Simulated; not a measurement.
# Response to strain in SrTe

Start from SrTe in the rock salt structure (space group Fm-3m, No. 225).

```
CELL_PARAMETERS angstrom
      0.00000     3.30333     3.30333
      3.30333     0.00000     3.30333
      3.30333     3.30333     0.00000
ATOMIC_POSITIONS crystal
  Sr 0.00000 0.00000 0.00000
  Te 0.50000 0.50000 0.50000
```

Cartesian axes are those of the cell as printed.

Strains are applied to the cell and any free atomic positions relax; under biaxial strain the out-of-plane vector relaxes too.

Level of theory: PBEsol (PAW, no SOC).

Notes on the quantities. energy relative to the base: free energy F; in-plane stress: mean in-plane stress (compression positive).

```tsv
change	volume per atom	energy relative to the base	in-plane stress	band gap	gap character
base	36.05 Å³	0 meV/atom	–	1.57 eV	–
biaxial strain −3.00 %, plane normal [001], relaxed out of plane	34.16 Å³	+22 meV/atom	+3.5 GPa	1.39 eV	indirect, Γ → X
biaxial strain −2.50 %, plane normal [001], relaxed out of plane	34.47 Å³	+15 meV/atom	+2.8 GPa	1.42 eV	indirect, Γ → X
biaxial strain −2.00 %, plane normal [001], relaxed out of plane	34.79 Å³	+9.2 meV/atom	+2.2 GPa	1.45 eV	indirect, Γ → X
biaxial strain −1.00 %, plane normal [001], relaxed out of plane	35.41 Å³	+2.2 meV/atom	+1.0 GPa	1.51 eV	indirect, Γ → X
biaxial strain −0.50 %, plane normal [001], relaxed out of plane	35.73 Å³	+0.5 meV/atom	+0.5 GPa	1.54 eV	indirect, Γ → X
biaxial strain +0.50 %, plane normal [001], relaxed out of plane	36.36 Å³	+0.5 meV/atom	-0.5 GPa	1.59 eV	indirect, Γ → M
biaxial strain +1.00 %, plane normal [001], relaxed out of plane	36.68 Å³	+2.0 meV/atom	-0.9 GPa	1.60 eV	indirect, Γ → M
biaxial strain +1.50 %, plane normal [001], relaxed out of plane	37.00 Å³	+4.5 meV/atom	-1.3 GPa	1.62 eV	indirect, Γ → M
biaxial strain +2.00 %, plane normal [001], relaxed out of plane	37.32 Å³	+7.8 meV/atom	-1.6 GPa	1.64 eV	indirect, Γ → M
```

With Te present, leaving out spin-orbit coupling can change the band edges. Stability against distortions was not tested. k-point labels follow each cell's own Brillouin zone.
